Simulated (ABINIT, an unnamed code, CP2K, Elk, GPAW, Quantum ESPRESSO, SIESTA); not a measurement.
## One structure in several programs: K₂Se (Fm-3m, 3 atoms in the cell)

Self-consistent single point.

```yaml
crystal:
  lattice:
    - [0.00000, 3.83595, 3.83595]
    - [3.83595, 0.00000, 3.83595]
    - [3.83595, 3.83595, 0.00000]
  atoms:
    - { symbol: K, position: [0.25000, 0.25000, 0.25000] }
    - { symbol: K, position: [0.75000, 0.75000, 0.75000] }
    - { symbol: Se, position: [0.00000, 0.00000, 0.00000] }
```

Shared settings, as the unnamed code writes them: kpoints.mp_grid.grid = 8 8 8; scf.occupations.method = fixed. Potentials and cutoffs stand in the table.

| code | model | pressure (GPa) | gap on the mesh (eV) | cutoff |
|---|---|---|---|---|
| GPAW | PBEsol, GPAW PAW datasets PBEsol (made by gpaw-setup) | -0.45 | 2.067 | 550 eV |
| Quantum ESPRESSO | PBEsol, SSSP 1.1.2 precision (PBE) pseudopotentials | -0.41 | 2.058 | 60 Ry |
| ABINIT | PBEsol, norm-conserving pseudopotentials (PseudoDojo nc-sr-04 PBEsol standard) | -0.41 | 2.061 | 43 Ha |
| unnamed code | PBEsol, default PAW files made with PBE | -0.40 | 2.062 | default |
| CP2K | PBEsol, GPW, DZVP-MOLOPT-SR-GTH basis, GTH-PBE potentials (GTH_POTENTIALS) | -0.08 | 2.118 | grid 500 Ry |
| SIESTA | GGA PBEsol, numerical atomic orbitals DZP, PseudoDojo PBEsol standard norm-conserving potentials (rewritten from UPF to PSML) | -0.49 | 1.825 | grid 350 Ry |
| Elk | PBEsol, all-electron FP-LAPW, Elk's shipped species files, APW+lo basis with extra local orbitals | – | 2.079 | rgkmax 8 |

A dash marks a value that a program does not give, or that is left out as unsure.

Gaps are read on the mesh.

The spread over the programs that give each value: pressure within 0.41 GPa; gap on the mesh within 0.293 eV.

CP2K and SIESTA use small atom-centred bases, whose incompleteness enters pressures, forces and empty levels differently from a plane-wave cutoff. Elk treats all electrons, but the usual bases taken here (sphere radii, linearisation, local orbitals, empty states) were not tested for convergence, so the values are no reference for the others. The unnamed code's pressure is given at a fixed set of plane waves, as the other plane-wave codes print theirs. In the gap, SIESTA (by 0.236) lies more than 0.12 eV from the median of the plane-wave programs.

The starting cell comes from a database of computed structures (which also holds hypothetical and non-ambient phases and stackings), without a prior relaxation at this level.

Left out of this page: FLEUR (with a known weakness of the program).

Keys are those of the unnamed code.
